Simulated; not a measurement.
An unnamed-code run: Al2O3 with a change (Al → P); PBEsol, PAW, 420 eV (unnamed code; no SOC).

Input:

Unnamed-code input:
```yaml
crystal:
  lattice:
    - [2.3225791703, 1.3409417092, 8.0698280409]
    - [-2.3225791703, 1.3409417092, 8.0698280409]
    - [0, -2.6818834184, 8.0698280409]
  atoms:
    - { symbol: P, position: [0.3842929712, 0.3842929712, 0.3842929712] }
    - { symbol: P, position: [0.1157070288, 0.1157070288, 0.1157070288] }
    - { symbol: P, position: [0.6157070288, 0.6157070288, 0.6157070288] }
    - { symbol: P, position: [0.8842929712, 0.8842929712, 0.8842929712] }
    - { symbol: O, position: [0.6360864066, 0.8639135934, 0.25] }
    - { symbol: O, position: [0.25, 0.6360864066, 0.8639135934] }
    - { symbol: O, position: [0.8639135934, 0.25, 0.6360864066] }
    - { symbol: O, position: [0.3639135934, 0.1360864066, 0.75] }
    - { symbol: O, position: [0.75, 0.3639135934, 0.1360864066] }
    - { symbol: O, position: [0.1360864066, 0.75, 0.3639135934] }
basis: { ecutwfc: 420, ecutrho_ratio: 4, xc_grid: 2, fft_grid_basis: typed }
kpoints: { mp_grid: { grid: [8, 8, 8] } }
hamiltonian:
  xc: pbesol
  dispersion: none
  pseudopotentials: { kind: paw }
scf: { occupations: { method: fermi_dirac, width: 0.05 }, convergence: { dr2_threshold: 0.000000001 } }
output: { forces: true, stress: true }
checkpoint: { write: state.ck, write_every: 1000 }
```

Output:

```
WARN dft: RAYON_NUM_THREADS=1 ignored (pool sized by the plan → 1); use --threads N
Pseudopotentials: kind: paw
Pseudopotential: P, paw, valence charge 5
Pseudopotential: O, paw, valence charge 6
Functional definition: PBEsol
Crystal: 10 atoms, lattice volume = 150.798 Å³
Basis set: ecut = 420 eV, 2955 PW (Γ), exchange–correlation on 120×120×120 points (8 copies of the dense FFT grid, shifted against one another)
Bands: 38, of which v1, the nominal top of the filled ones, is band 28 counted from 1 (27 counted from 0)
Symmetry: 12 space group operations
Space group: R-3c (ITA 167), of the structure as read, at distance tolerance 5.3e-5 Å
k-points: 65 of 512
PAW frozen core: P, regenerated for the run's functional, and the local potential with it
PAW frozen core: O, regenerated for the run's functional, and the local potential with it
Initial density: superposition of atomic densities (neutral atoms: chi_scale 0, normalization atom), corrected by the library's trained network
Initial wavefunctions: pseudopotential atomic-orbital guess
Eigensolver: davidson
Functional: x = pbesol(κ = 0.804, μ = 0.12345679012345678), c = pbesol(β = 0.046)
SCF iter   1: F=—  HF=-6325.349837 eV  |F-HF|=—  |Δ(HF+E_count)|=         —  Δρ=9.63e-3  dr2=1.28e-1  ethr=1.77e-3  ⟨swp⟩=8.9  Hψ=13964  notcnv=0  defer=39
all-band conjugate gradients solve this SCF's bands
preconditioner: auto → Resta (q_TF=auto, 2.313 Å⁻¹)
SCF iter   2: F=—  HF=-6325.321351 eV  |F-HF|=—  |Δ(HF+E_count)|=   2.85e-2  Δρ=2.62e-3  dr2=1.22e-2  ethr=2.29e-4  ⟨swp⟩=3.5  Hψ=5361  notcnv=0  defer=224
SCF iter   3: F=—  HF=-6325.321616 eV  |F-HF|=—  |Δ(HF+E_count)|=   2.65e-4  Δρ=1.32e-3  dr2=4.38e-3  ethr=2.19e-5  ⟨swp⟩=2.5  Hψ=3909  notcnv=0  defer=224
SCF iter   4: F=—  HF=-6325.322683 eV  |F-HF|=—  |Δ(HF+E_count)|=   1.07e-3  Δρ=2.86e-4  dr2=1.14e-4  ethr=7.82e-6  ⟨swp⟩=2.2  Hψ=3889  notcnv=0  defer=224
SCF iter   5: F=—  HF=-6325.322810 eV  |F-HF|=—  |Δ(HF+E_count)|=   1.27e-4  Δρ=7.91e-5  dr2=5.97e-6  ethr=2.03e-7  ⟨swp⟩=3.0  Hψ=4320  notcnv=0  defer=224
SCF iter   6: F=—  HF=-6325.322815 eV  |F-HF|=—  |Δ(HF+E_count)|=   4.96e-6  Δρ=1.35e-5  dr2=3.21e-7  ethr=1.07e-8  ⟨swp⟩=2.0  Hψ=3705  notcnv=0  defer=224
SCF iter   7: F=—  HF=-6325.322985 eV  |F-HF|=—  |Δ(HF+E_count)|=   1.70e-4  Δρ=3.42e-6  dr2=2.79e-8  ethr=5.73e-10  ⟨swp⟩=2.1  Hψ=4163  notcnv=0  defer=224
SCF iter   8: F=—  HF=-6325.322985 eV  |F-HF|=—  |Δ(HF+E_count)|=   5.83e-8  Δρ=7.43e-7  dr2=1.57e-9  ethr=4.99e-11  ⟨swp⟩=2.7  Hψ=4447  notcnv=0  defer=224
SCF iter   9: F=-6325.322985 eV  HF=-6325.322985 eV  |F-HF|=1.16e-10  |Δ(HF+E_count)|=   4.99e-9  Δρ=2.10e-7  dr2=6.45e-11  ethr=1.79e-12  ⟨swp⟩=5.4  Hψ=8851  notcnv=0
SCF 1 converged in 9 iterations: F = -6325.322985 eV  dr2 = 6.45e-11
SCF converged after 9 iterations
Free energy (F): -6325.322985 eV
Harris-Foulkes:  -6325.322985 eV  (|F-HF|=1.16e-10)
Internal energy: -6325.322985 eV  (E = F + TS)
E sigma→0 (E₀):  -6325.322985 eV
Fermi energy:    5.846584 eV
--- Per-component energies (eV) ---
  E_band       = -270.049703
  E_kinetic    = 1347.957573
  E_local      = -3632.793388  (includes V_loc(G=0)·N_el)
  E_nonlocal   = 421.407727
  E_hartree    = 1321.396990
  E_xc         = -678.886736
  E_vxc        = -800.781927  (∫ρ·V_xc dr)
  E_paw        = -3133.435717  (= ΣΔE_a)
  E_vpaw       = -248.648676  (= ΣTr[D̂ρ^β])
  E_aug_tail   = 0.014932  (compensation charges beyond the density's cutoff)
  E_ewald      = -1971.380477
  E_core_change = 0.396112  (= ΣΔE_core)
  E_smearing   = -0.000000  (= −TS)
  E_closure    = -0.000000  (closes the sum)
  Σ components = -6325.322985   (vs F -6325.322985, Δ=0.00e0)
  [band-id]    e_kinetic+e_local+e_nonlocal+2·e_hartree+e_vxc+e_vpaw+e_augmentation_tail = -270.049779   (vs E_band -270.049703, Δ=-7.55e-5)
--- Forces (eV/Å), atoms counted from 1 ---
  atom   1  P      0.00000000     0.00000000    -0.00043512
  atom   2  P      0.00000000    -0.00000000     0.00043512
  atom   3  P     -0.00000000    -0.00000000     0.00043512
  atom   4  P     -0.00000000     0.00000000    -0.00043512
  atom   5  O     -0.00035323     0.00000000     0.00000000
  atom   6  O      0.00017662    -0.00030591    -0.00000000
  atom   7  O      0.00017662     0.00030591     0.00000000
  atom   8  O      0.00035323    -0.00000000     0.00000000
  atom   9  O     -0.00017662     0.00030591     0.00000000
  atom  10  O     -0.00017662    -0.00030591    -0.00000000
  max |Σ_I F_I| component: 4.01e-18 eV/Å
--- Stress (GPa, compression-positive) ---
        0.001238      -0.000000       0.000000
       -0.000000       0.001238       0.000000
        0.000000       0.000000       0.009616
  P = ⅓ Tr σ = 0.0040 GPa (0.040 kbar)
  The stress holds the Pulay correction. Without it, at fixed plane waves, as pw.x and ABINIT print it: P = -0.5034 GPa
  The stress includes an estimate of the error left by incomplete SCF convergence (largest component 0.0001 GPa).
--- Band table ---
  band table: none
```

Swap products start from the parent's structure and symmetry; they can be hypothetical, and stability was not tested. P2O3 changed shape or symmetry markedly on relaxing and may have left the parent's structure type.
